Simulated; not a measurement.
Start from Ge (space group P6_3/mmc, No. 194; a = 4.061 Å, c = 6.691 Å; a cell from a computed database, its experimental status unchecked). Axes: x lies along a and z along c of the hexagonal cell.

(Cell as relaxed with PBE.)

Levels (PAW, earlier PAW set): PBE (420 eV, no spin-orbit coupling); r2SCAN (500 eV, no spin-orbit coupling).

Each level relaxes its own structure.

| base | PBE | r2SCAN |
|---|---|---|
| volume per atom | 23.89 Å³ | 22.80 Å³ |
| lattice parameter a | 7.674 bohr | 7.549 bohr |
| band gap | zero | 0.10 eV |

It is then changed as follows: strain tensor (xx, yy, zz, yz, xz, xy) = (−1.04, +1.85, +1.78, −0.27, −1.16, −0.57) %, atoms relaxed at fixed cell.

```tsv
quantity	PBE	r2SCAN
pressure (mean of the normal stresses, compression positive)	-1.4 GPa	-1.7 GPa
energy relative to the base (free energy F)	+8.7 meV/atom	+10 meV/atom
largest internal atomic displacement	0.016 Å	0.015 Å
shortest interatomic distance	4.704 bohr	4.630 bohr
band gap	zero	zero
```

PBE's pressure lies 0.23 GPa above r2SCAN's; PBE's energy relative to the base lies 1.4 meV/atom below r2SCAN's; PBE's shortest interatomic distance lies 0.0749 bohr above r2SCAN's (1.6 %); the two agree on the band gap. Neither level is exact; r2SCAN is the comparison here, not a measurement.

A case with no gap was solved on a k-mesh chosen for an insulator, which is coarse for it. No phonon test of stability was made. Gaps under 0.05 eV, about the width of the smearing, are given as zero. This is not the structure that Ge has at room temperature and ambient pressure. The zero or small gap of Ge can change with the level of theory.
